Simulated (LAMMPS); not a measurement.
Chemical order in Cu (fcc) with 25 % of Cu sites Ta, bulk, by atom swaps with MD. This solid solution is hypothetical: Cu and Ta hardly mix in equilibrium, and the runs start from a random arrangement on the fcc lattice. The energy change is against that random arrangement at the same temperature.

Method: classical MD, pair style eam/alloy, file CuTa.eam.alloy (LAMMPS).

```csv
T (K),"Warren-Cowley parameter Cu-Ta, first shell (negative: neighbours more often than at random; error set to 0.002 at least)",energy change
370,0.020 ± 0.002,-15 meV/atom
550,0.029 ± 0.002,-11 meV/atom
920,0.042 ± 0.002,-7 meV/atom
```

The ± values are statistical; the model's systematic error is not in them. With only about 17 swap attempts per atom from one random start, the runs may not have reached equilibrium, so the rise of the parameter with temperature isn't established as an equilibrium trend. They also don't test separation into fcc Cu and bcc Ta.
